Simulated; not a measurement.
A structure of (Si,Ge) alloy cell GeSi (diamond start) off equilibrium:

```
CELL_PARAMETERS angstrom
      0.00493     5.61642     5.61692
      5.61670     0.00392     5.61793
      5.61708     5.61782     0.00354
ATOMIC_POSITIONS crystal
  Si 0.00187 0.00102 0.99213
  Ge 0.00444 0.99533 0.50539
  Ge 0.99640 0.50627 0.99544
  Si 0.99694 0.49780 0.50736
  Ge 0.50334 0.99390 0.00217
  Si 0.49475 0.99387 0.50443
  Si 0.50449 0.50518 0.99396
  Ge 0.49748 0.50729 0.49826
  Ge 0.12160 0.12281 0.12344
  Si 0.12793 0.12876 0.62729
  Ge 0.12737 0.62704 0.12752
  Si 0.12305 0.62142 0.62133
  Ge 0.62727 0.12780 0.12854
  Ge 0.62290 0.12358 0.62097
  Si 0.62204 0.62051 0.12384
  Si 0.62813 0.62741 0.62792
```

Calculation: PBE (plane waves to 420 eV, PAW). No spin–orbit coupling. Its k-point mesh 4×4×4, Fermi–Dirac width 0.01 eV.

### Question
What forces act on the atoms (eV/Å, in the order given), and what is the pressure?

### Answer
| atom | Fx | Fy | Fz |
|---|---|---|---|
| Si1 | 0.295 | 0.248 | -0.013 |
| Ge2 | -0.042 | -0.196 | 0.004 |
| Ge3 | -0.149 | 0.080 | -0.186 |
| Si4 | -0.171 | -0.139 | 0.191 |
| Ge5 | 0.024 | -0.160 | -0.031 |
| Si6 | 0.146 | 0.111 | 0.412 |
| Si7 | 0.068 | 0.093 | -0.315 |
| Ge8 | -0.146 | 0.104 | -0.122 |
| Ge9 | 0.010 | 0.079 | 0.159 |
| Si10 | -0.223 | -0.173 | -0.280 |
| Ge11 | -0.074 | -0.076 | -0.050 |
| Si12 | 0.335 | 0.199 | 0.188 |
| Ge13 | -0.207 | -0.182 | -0.104 |
| Ge14 | 0.112 | 0.149 | -0.029 |
| Si15 | 0.202 | 0.088 | 0.364 |
| Si16 | -0.180 | -0.225 | -0.189 |

Pressure: -0.51 GPa.
